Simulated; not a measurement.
Base system: ZnS in the wurtzite structure (space group P6_3mc, No. 186).

```
ZnS
1.0
    3.84511     0.00000     0.00000
   -1.92255     3.32996     0.00000
    0.00000     0.00000     6.30566
Zn S
2 2
Cartesian
  1.92255   1.10999   6.30474
  0.00000   2.21997   3.15191
  1.92255   1.10999   3.94322
  0.00000   2.21997   0.79039
```

The other end (x = 1) is CdS in the wurtzite structure (space group P6_3mc, No. 186): 26.04 Å³/atom, gap 1.11 eV.

Calculations: unnamed code, PBE, PAW, cutoff 420 eV, scalar-relativistic without spin-orbit coupling.

For the base:

```
Quantity                              Value
---------------------  --------------------
Valence-band top at Γ  0.00, 0.00, -0.07 eV
Volume per atom                    20.18 Å³
```

Now apply this change: Cd replaces 83.3 % of the Zn, ordered in a cell of 12 atoms (starting symmetry Cm) and fully relaxed.

Starting cell:

```xyz
12
Lattice="-4.1327 0.0000 0.0000 2.0663 -3.5790 -6.7773 0.0000 -7.1580 6.7773" Properties=species:S:1:pos:R:3 pbc="T T T"
Cd     0.0000    -2.3860    -0.0010
Cd     0.0000    -9.5440    -0.0010
Cd    -2.0663    -5.9650    -0.0010
Cd    -2.0663    -8.3510     3.3877
Cd     0.0000    -4.7720     3.3877
Zn     0.0000    -4.7720    -3.3896
S      0.0000    -2.3860    -2.5391
S     -2.0663    -5.9650     4.2381
S     -2.0663    -5.9650    -2.5391
S     -2.0663    -8.3510     0.8495
S      0.0000    -4.7720     0.8495
S     -2.0663    -1.1930     0.8495
```

What does the calculation give for the valence-band top at Γ, mixing energy and volume per atom after the change?

The valence-band top at Γ (three highest levels, from the VBM) goes from 0.00, 0.00, -0.07 eV to 0.00, -0.03, -0.08 eV; the mixing energy amounts to +11 meV/atom; the volume per atom increases by 4.80 Å³ to 24.98 Å³.

These are small ordered cells, not random alloys; other orderings at the same x differ. Whether these cells are dynamically stable was not tested.
